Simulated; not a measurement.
Cohesive energy of TiSi2 (model structure, from the AlB2 type, P6/mmm, No. 191) at several levels of theory

No measured value is used here.

```
level (code)         value (eV/atom)  cell (Å³/atom)
-------------------  ---------------  --------------
LDA                    6.04           13.44
PBE                    5.05           14.16
PBE-D3(BJ)       (withheld)           13.50
```

Problem. Fill in the missing entries.

Solution. 
- PBE-D3(BJ), value (eV/atom): 5.60

LDA, PBE, PBE-D3(BJ): the crystal's run has no spin polarisation, so it can have missed a magnetic state. The free atoms are spin-polarised. The Ti atom has a site moment of 4.0 μB in PBE (also used for PBE-D3(BJ)) and 3.3 μB in LDA, not the triplet that is the real atom's ground state, and the cohesive energies rest on these states. Each level is taken at its own relaxed cell. In PBE-D3(BJ), an interatomic distance lies near a switch of the dispersion term, which can move the cell. The program's density-functional and Hartree–Fock values are scalar-relativistic unless marked +SOC, with PAW data made under PBE.

A model structure was made by putting elements into a prototype or built by hand; it is no filed structure, need not be a known phase, and can be a saddle point held by its symmetry.
